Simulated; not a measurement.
## Worked sum: formation energy of PbS (rock salt, Fm-3m) from the elements

This concerns the formation energy of PbS (rock salt, Fm-3m) from the elements. Reaction: S (Fddd) + Pb (fcc) → PbS (rock salt). The sign is products less reactants. The value is per atom of the solid.

PbS (rock salt, Fm-3m), 2 atoms in the cell. Conventional cell: a = 5.936 Å, b = 5.936 Å, c = 5.936 Å, α = 90.00°, β = 90.00°, γ = 90.00°.

The program with PAW potentials; structures come from PBE+D3(BJ) relaxations, nuclei static, no net charge. The program runs with its PAW set soft_1. Other levels take these structures. The lattices are those relaxed with PBE+D3(BJ), so at other levels the solids can be strained, which adds to the spread. Larger cells are relaxed from a start prepared with the learned potential CHGNet, on a coarser mesh till forces fall under 0.03 eV/Å, which some starts already meet. Spin-orbit coupling is left out.

Total energies of the cells in eV, at zero smearing width. They compare only within one column; the weights balance every element.

| cell | atoms | weight | r2SCAN+D4 | RPBE |
|---|---|---|---|---|
| PbS (rock salt) | 2 | +32 | -12830.31879 | -12830.78564 |
| S (Fddd) | 32 | −1 | -28989.13610 | -28976.20511 |
| Pb (fcc) | 1 | −32 | -11923.04851 | -11924.15452 |

r2SCAN+D4: 32 × (-12830.31879) − (-28989.13610) − 32 × (-11923.04851) = -43.513 eV; dividing by 64 atoms gives -0.68 eV/atom.

RPBE: 32 × (-12830.78564) − (-28976.20511) − 32 × (-11924.15452) = -35.991 eV; dividing by 64 atoms gives -0.56 eV/atom.

What follows from the r2SCAN+D4 value: A formula unit of PbS has 2 atoms, so it forms with -0.6799 × 2 = -1.360 eV, or -131.2 kJ/mol at 96.485 kJ/mol per eV.
